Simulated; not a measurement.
Start from SiSe2 (space group Ibam, No. 72; a = 6.241 Å, b = 9.999 Å, c = 5.878 Å; made of chains). Axes: x, y, z lie along a, b, c of the conventional cell.

Calculations: unnamed code, r2SCAN, PAW, cutoff 500 eV, without spin-orbit coupling.

One thing is altered: every lattice vector is shortened by 0.47 %; the atoms relax in the strained cell.

Predict the stress tensor and what it implies for the stiffness.

Stress of the strained cell less that of the base (GPa, compression positive):
```
   0.08    0.00    0.00
   0.00    0.09    0.00
   0.00    0.00    0.46
```

Then B = −ΔP/(ΔV/V₀) with ΔV/V₀ = -0.0140 gives secant stiffness values (nonlinear terms included at this strain): B (at held cell shape, above the free-shape value) ≈ 15 GPa.

Stability against distortions was not tested. No dispersion term is included, though the crystal is made of layers, chains or molecules, so its spacings can come out too wide.
